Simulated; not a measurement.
The slab is Si(100) surface of dimers buckled in the p(2x2) pattern, one row of 4 dimers, 5 layers, bottom layer H-capped and fixed; cell 7.7 x 15.3 Å; F adsorbed with H on the dimer's other atom; about 7 Å thick over its heavy atoms, 24 atoms held; the lower dihydride is canted and the layers over it are shifted sideways by a few tenths of an Å, alike in all states. Level of theory: PBE-D3(BJ) (plane waves to 420 eV, PAW). k mesh 2 x 1 x 1. The slab states were run without spin polarisation. A thicker slab, a larger cell or a denser mesh can move such energies by a tenth of an eV or more. No zero-point or entropy terms are included. Relaxed states are local minima reached from one prepared geometry each.

Two relaxed structures of one slab. First:

| atom | x (Å) | y (Å) | z (Å) |
|---|---|---|---|
| Si(5) | 1.052 | 6.439 | 6.383 |
| Si(7) | 4.688 | 6.323 | 6.424 |
| Si(28) | 1.723 | 8.319 | 7.630 |
| Si(30) | 4.132 | 8.314 | 7.569 |
| Si(32) | 1.053 | 10.189 | 6.369 |
| Si(34) | 4.683 | 10.299 | 6.418 |
| F(56) | 4.716 | 8.294 | 9.093 |
| H(57) | 1.171 | 8.304 | 9.024 |

Second:

```
atom    x (Å)   y (Å)  z (Å)
------  -----  ------  -----
Si(5)   1.064   6.509  6.423
Si(7)   4.696   6.275  6.411
Si(28)  1.565   8.325  7.876
Si(30)  3.853   8.319  7.207
Si(32)  1.057  10.134  6.410
Si(34)  4.686  10.359  6.417
F(56)   4.140   8.228  9.703
H(57)   3.177   8.252  9.614
```

**Question.** Which bonds form, break or change markedly between them, and what is the energy change?

**Answer.** 
```csv
pair,first (Å),second (Å),change
Si(28)-H(57),1.50,2.37,breaks
Si(30)-F(56),1.63,2.51,breaks
F(56)-H(57),3.55,0.97,forms
```
Energy change +2.36 eV.
